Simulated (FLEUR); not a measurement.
A working FLEUR input for CeP (Pm-3m, CsCl type, not the rock-salt phase found at ambient pressure; 2 atoms in the cell) (DFT, PBEsol, all-electron FLAPW (FLEUR), scalar-relativistic valence):

```xml
# input of inpgen
CeP crystal
&input film=f /
3.5033400000 0.0000000000 0.0000000000
0.0000000000 3.5033400000 0.0000000000
0.0000000000 0.0000000000 3.5033400000
1.8897261246
1.0 1.0 1.0

2
58 0.0000000000 0.0000000000 0.0000000000 : 1.00
15 0.5000000000 0.5000000000 0.5000000000 : 0.00

&comp jspins=2 /
&exco xctyp='PBEs' /
&kpt div1=9 div2=9 div3=9 /
&end /
# inp.xml
<?xml version="1.0" encoding="UTF-8" standalone="no"?>
<fleurInput fleurInputVersion="0.39">
   <comment>
      CeP crystal                                                                                         
   </comment>
   <calculationSetup>
      <cutoffs Kmax="3.8" Gmax="13.3" GmaxXC="13.3" numbands="0"/>
      <scfLoop itmax="100" minDistance="0.00001" maxIterBroyd="40" imix="Anderson" alpha="0.05" precondParam="0.0" spinf="2.0"/>
      <coreElectrons ctail="T" frcor="F" kcrel="0" coretail_lmax="0"/>
      <xcFunctional name="PBEs" relativisticCorrections="F"/>
      <magnetism jspins="2"/>
      <soc l_soc="F" theta="0.0" phi="0.0" spav="F"/>
      <expertModes spex="0" secvar="F"/>
      <geometryOptimization l_f="T" forcealpha="1.0" forcemix="BFGS" epsdisp="0.00001" epsforce="0.00001"/>
      <ldaU l_linMix="F" mixParam="0.05" spinf="1.0"/>
   </calculationSetup>
   <cell>
      <bzIntegration valenceElectrons="17.0" mode="hist" fermiSmearingEnergy="0.00367493">
         <kPointListSelection listName="default-1"/>
         <!-- k-points included here -->
         <xi:include xmlns:xi="http://www.w3.org/2001/XInclude" href="kpts.xml"> </xi:include>
      </bzIntegration>
      <!-- symmetry operations included here -->
      <xi:include xmlns:xi="http://www.w3.org/2001/XInclude" href="sym.xml"> </xi:include>
      <bulkLattice scale="1.0">
         <bravaisMatrix>
            <row-1>    6.6203531213561639     0.0000000000000000     0.0000000000000000</row-1>
            <row-2>    0.0000000000000000     6.6203531213561639     0.0000000000000000</row-2>
            <row-3>    0.0000000000000000     0.0000000000000000     6.6203531213561639</row-3>
         </bravaisMatrix>
      </bulkLattice>
   </cell>
   <atomSpecies>
      <species name="Cerium (Ce1.000" element="Ce" atomicNumber="58">
         <mtSphere radius="2.63" gridPoints="925" logIncrement="0.014"/>
         <atomicCutoffs lmax="10" lnonsphr="8"/>
         <electronConfig flipSpins="F">
            <coreConfig>(1s1/2) (2s1/2) (2p1/2) (2p3/2) (3s1/2) (3p1/2) (3p3/2) (4s1/2) (3d3/2) (3d5/2) (4p1/2) (4p3/2) (4d3/2) (4d5/2)</coreConfig>
            <valenceConfig>(5s1/2) (5p1/2) (5p3/2) (6s1/2) (5d3/2) (5d5/2) (4f5/2) (4f7/2)</valenceConfig>
            <stateOccupation state="(5d3/2)" spinUp="0.2" spinDown="0.2"/>
            <stateOccupation state="(5d5/2)" spinUp="0.3" spinDown="0.3"/>
            <stateOccupation state="(4f5/2)" spinUp="0.4285714285714" spinDown="0.0"/>
            <stateOccupation state="(4f7/2)" spinUp="0.5714285714286" spinDown="0.0"/>
         </electronConfig>
         <energyParameters s="6" p="6" d="5" f="4"/>
         <lo type="SCLO" l="0" n="5" eDeriv="0"/>
         <lo type="SCLO" l="1" n="5" eDeriv="0"/>
      </species>
      <species name="Phosphorous (P)" element="P" atomicNumber="15">
         <mtSphere radius="2.07" gridPoints="731" logIncrement="0.016"/>
         <atomicCutoffs lmax="8" lnonsphr="6"/>
         <electronConfig flipSpins="F">
            <coreConfig>(1s1/2) (2s1/2) (2p1/2) (2p3/2)</coreConfig>
            <valenceConfig>(3s1/2) (3p1/2) (3p3/2)</valenceConfig>
            <stateOccupation state="(3p1/2)" spinUp="0.5" spinDown="0.5"/>
            <stateOccupation state="(3p3/2)" spinUp="1" spinDown="1"/>
         </electronConfig>
         <energyParameters s="3" p="3" d="3" f="4"/>
      </species>
   </atomSpecies>
   <atomGroups>
      <atomGroup species="Cerium (Ce1.000">
         <relPos label="                   1">.0000000000 .0000000000 .0000000000</relPos>
         <force calculate="T" relaxXYZ="TTT"/>
      </atomGroup>
      <atomGroup species="Phosphorous (P)">
         <relPos label="                   2">1.000/2.000 1.000/2.000 1.000/2.000</relPos>
         <force calculate="T" relaxXYZ="TTT"/>
      </atomGroup>
   </atomGroups>
   <output dos="F" band="F" slice="F">
      <checks vchk="F" cdinf="F"/>
      <bandDOS minEnergy="-.5*Htr" maxEnergy="0.5*Htr" sigma="0.015" storeEVData="T"/>
      <vacuumDOS vacdos="F" integ="F" star="F" nstars="0" locx1="0.0" locy1="0.0" locx2="0.0" locy2="0.0" nstm="0" tworkf="0.0"/>
      <unfoldingBand unfoldBand="F" supercellX="1" supercellY="1" supercellZ="1"/>
      <plotting iplot="0" polar="F">
         <plot TwoD="T" vec1="  1.0  0.0  0.0" vec2="  0.0  1.0  0.0" vec3="  0.0  0.0  1.0" zero="  0.0  0.0  0.0" file="plot"/>
      </plotting>
      <chargeDensitySlicing numkpt="0" minEigenval="0.0" maxEigenval="0.0" nnne="0" pallst="F"/>
      <specialOutput eonly="F"/>
      <magneticCircularDichroism mcd="F" energyLo="-10.0" energyUp="0.0"/>
   </output>
  <!-- We include the file relax.xml here to enable relaxations (see documentation) -->
  <xi:include xmlns:xi="http://www.w3.org/2001/XInclude" href="relax.xml"> <xi:fallback/> </xi:include>
</fleurInput>
```

The run converged in 25 iterations: free energy E − TS -250444.0418 eV; Fermi level (on the code's own zero) 11.91 eV; size of the cell's spin moment 0.56 μB; site moments (μB, in the program's spheres or projections) Ce 0.51, P -0.03. Each of these slips is then made, one at a time:

(1)
```diff
-      <xi:include xmlns:xi="http://www.w3.org/2001/XInclude" href="sym.xml"> </xi:include>
+      <xi:include xmlns:xi="http://www.w3.org/2001/XInclude" href="symmetry.xml"> </xi:include>
```

(2)
```diff
-      <bzIntegration valenceElectrons="17.0" mode="hist" fermiSmearingEnergy="0.00367493">
+      <bzIntegration valenceElectrons="17.0" mode="hist" fermiSmearingEnergy="0.03674932">
```

Problem. How does each altered input end?

Solution. 
(1) An included file, the one with the symmetry operations, that cannot be found. The program stopped before any SCF iteration.
```
Error message: XML document cannot be validated against Schema.
Error occurred in subroutine: xml%ValidateDoc
Hint: If there are no details listed above this message use 'xmllint --xinclude --schema FleurInputSchema.xsd inp.xml'.
Error from PE:0/1
I/O warning : failed to load "symmetry.xml": No such file or directory
inp.xml:25: Schemas validity er [...]
```

(2) A smearing width that is far too large. The run converged in 21 iterations without an error; against the sound input the free energy goes down by 2.12 eV/atom and the size of the net moment goes from 0.28 to 0.00 μB/atom. Both runs kept the default 14 bands per k-point and spin, too few to hold all the states that so wide a smearing partly fills, so the size of the energy drop depends on the band count.

The starting cell comes from a database of computed structures (which also holds hypothetical and non-ambient phases and stackings), without a prior relaxation at this level. Spin-orbit coupling is off. With one magnetic atom in the cell only a parallel order is possible. With U or open f shells several self-consistent states can exist. The f electrons are in the valence without U or exact exchange, which can misplace them near the Fermi level. Spin-orbit terms, which matter for f shells, are left out. Values depend on the basis (sphere radii, cutoffs, local orbitals), which need not be converged.

Left out of this page: 3 runs of the series outside the window shown, repeating another row's setting, or not comparable.
